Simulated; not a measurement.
Subject: the energy of cell A over NiSi2 (Fm-3m) and Si (diamond). Reaction: 4 NiSi2 (Fm-3m) + 16 Si (diamond) → cell A. A negative value means that the right-hand side lies lower. The value is per atom of the right-hand side.

Cell A: a periodic stack of composition Ni4Si24, 3.03 g/cm³, strained in plane, with a, b and their angle held at those of Si (diamond, Fd-3m); spin state with PBE: no moments, k-point mesh 9×9×1.
```yaml
crystal:
  lattice:
    - [3.86787, 0.00000, 0.00000]
    - [-1.93393, 3.34967, 0.00018]
    - [0.00000, 2.23516, 38.43015]
  atoms:
    - { symbol: Si, position: [0.00014, 0.00027, 0.00028] }
    - { symbol: Si, position: [0.32672, 0.65344, 0.02048] }
    - { symbol: Si, position: [0.30610, 0.61220, 0.08222] }
    - { symbol: Si, position: [0.63260, 0.26520, 0.10269] }
    - { symbol: Si, position: [0.61199, 0.22397, 0.16436] }
    - { symbol: Si, position: [0.93847, 0.87695, 0.18487] }
    - { symbol: Si, position: [0.91786, 0.83573, 0.24653] }
    - { symbol: Si, position: [0.24434, 0.48868, 0.26706] }
    - { symbol: Si, position: [0.22373, 0.44747, 0.32872] }
    - { symbol: Si, position: [0.55021, 0.10042, 0.34926] }
    - { symbol: Si, position: [0.52960, 0.05920, 0.41091] }
    - { symbol: Si, position: [0.85608, 0.71217, 0.43143] }
    - { symbol: Si, position: [0.83547, 0.67095, 0.49310] }
    - { symbol: Si, position: [0.16197, 0.32394, 0.51357] }
    - { symbol: Si, position: [0.14135, 0.28270, 0.57530] }
    - { symbol: Si, position: [0.46794, 0.93587, 0.59550] }
    - { symbol: Si, position: [0.44763, 0.89525, 0.65691] }
    - { symbol: Ni, position: [0.77374, 0.54748, 0.67858] }
    - { symbol: Si, position: [0.10186, 0.20372, 0.69420] }
    - { symbol: Si, position: [0.75415, 0.50830, 0.73751] }
    - { symbol: Ni, position: [0.08077, 0.16154, 0.75766] }
    - { symbol: Si, position: [0.40764, 0.81528, 0.77703] }
    - { symbol: Si, position: [0.06043, 0.12086, 0.81875] }
    - { symbol: Ni, position: [0.38730, 0.77460, 0.83812] }
    - { symbol: Si, position: [0.71392, 0.42785, 0.85828] }
    - { symbol: Si, position: [0.36621, 0.73242, 0.90158] }
    - { symbol: Ni, position: [0.69433, 0.38866, 0.91721] }
    - { symbol: Si, position: [0.02045, 0.04089, 0.93888] }
```

Reference: NiSi2 (Fm-3m), 3 atoms in the cell; spin state with PBE: no moments, k-point mesh 12×12×12 on the run's own vectors. Conventional cell: a = b = c = 5.4439 Å, α = β = γ = 90.00°.

Reference: Si (diamond, Fd-3m), 2 atoms in the cell, the relaxed perfect crystal repeated, atoms not moved again, k-point mesh 9×9×9 on the run's own vectors.

All numbers come from an electronic-structure code, plane waves with PAW, the program's default PAW set, cutoff 420 eV, 500 eV for r2SCAN. The structures are at rest with PBE, within the held lattices; other levels are single points on them. Neutral cells; Fermi-Dirac smearing of at most 0.05 eV in the solids, energies taken to zero width. The lattices are those relaxed with PBE or held as stated, so at other levels the solids can be strained, which adds to the spread. Larger cells are relaxed from a start prepared with the learned potential CHGNet till forces fall under 0.03 eV/Å, which some starts already meet. A dispersion term (D3(BJ), or D4 for r2SCAN) was computed beside these levels and is taken off wherever the name lacks it. The PAW files were made for PBE and serve at the other functionals too. Space groups of crystals are read within 0.01 Å. Static lattices, no vibrational contributions. The structures are the rest points that the relaxations reached, not proven lowest. Values are for these cell sizes. Cell A has symmetry R-3m within 0.02 Å and got no random move, so less symmetric positions, which may lie lower, weren't tried.

Problem. Give the value at the level r2SCAN.

Solution. 22 meV/atom, for 4 NiSi2 (Fm-3m) + 16 Si (diamond) → cell A.

Problem. List the value at the remaining levels and say how far they part.

Solution. 
```
Method  value (meV/atom)  less r2SCAN
------  ----------------  -----------
PBE                   21           -1
```

The levels shown span only 1 meV/atom, too little to tell them apart.
